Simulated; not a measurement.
We consider Bi4Te3 (R-3m, No. 166, 7 atoms in the cell; start COD 9011203), described by PBE (PAW).

Numerical settings: plane-wave cutoff 520 eV, 10×10×10 k mesh, Fermi–Dirac smearing 0.01 eV, scalar-relativistic PAW data made under PBE.

Cell (relaxed at this level):

```yaml
crystal:
  lattice:
    - [2.25373, 1.30119, 14.33384]
    - [-2.25373, 1.30119, 14.33384]
    - [0.00000, -2.60238, 14.33384]
  atoms:
    - { symbol: Bi, position: [0.71344, 0.71344, 0.71344] }
    - { symbol: Bi, position: [0.28656, 0.28656, 0.28656] }
    - { symbol: Bi, position: [0.14740, 0.14740, 0.14740] }
    - { symbol: Bi, position: [0.85260, 0.85260, 0.85260] }
    - { symbol: Te, position: [0.00000, 0.00000, 0.00000] }
    - { symbol: Te, position: [0.41971, 0.41971, 0.41971] }
    - { symbol: Te, position: [0.58029, 0.58029, 0.58029] }
```

Q: What does this level give for the band gap, smallest direct gap on the k points sampled and Γ–Γ gap?

A: 
- band gap: 0.02 eV (indirect, from the mesh and points on the symmetry lines; the mesh alone gives 0.10 eV, and a denser sampling can lower or close the gap; also under three smearing widths, so not firm)
- smallest direct gap on the k points sampled: 0.10 eV
- Γ–Γ gap: 0.88 eV

Note: the relaxation could not lower the start's symmetry, so a distorted cell can lie lower.

Spin–orbit coupling is not included; it can close the smallest gap of 0.02 eV.

Static lattice: no zero-point or thermal effects.

Computing time: roughly 90 core-seconds.
